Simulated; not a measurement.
# L1₀ (CuAu-type) PdMn

These are PBE (plane waves, PAW) values and carry that method's errors.

Run with plane-wave cutoff 500 eV, spin-polarised start, scalar-relativistic PAW data made under PBE.

Cell (relaxed at this level):

```cif
data_MnPd
_chemical_formula_sum 'Mn1 Pd1'
_space_group_name_H-M_alt 'P 1'
_space_group_IT_number 1
_cell_length_a 3.01608
_cell_length_b 3.01608
_cell_length_c 3.33929
_cell_angle_alpha 90.000
_cell_angle_beta 90.000
_cell_angle_gamma 90.000
loop_
_space_group_symop_operation_xyz
  'x, y, z'
loop_
_atom_site_label
_atom_site_type_symbol
_atom_site_fract_x
_atom_site_fract_y
_atom_site_fract_z
_atom_site_occupancy
Mn1 Mn 0.00000 0.00000 0.00000 1
Pd1 Pd 0.50000 0.50000 0.50000 1
```

```yaml
volume_per_atom: 15.19 Å³/atom
equilibrium_lattice_constant_a: 3.016 Å
lattice_parameter_c: 3.339 Å
```

Note: the magnetic order was assumed, not searched for or taken from measurement.

Computed values are for the static lattice.
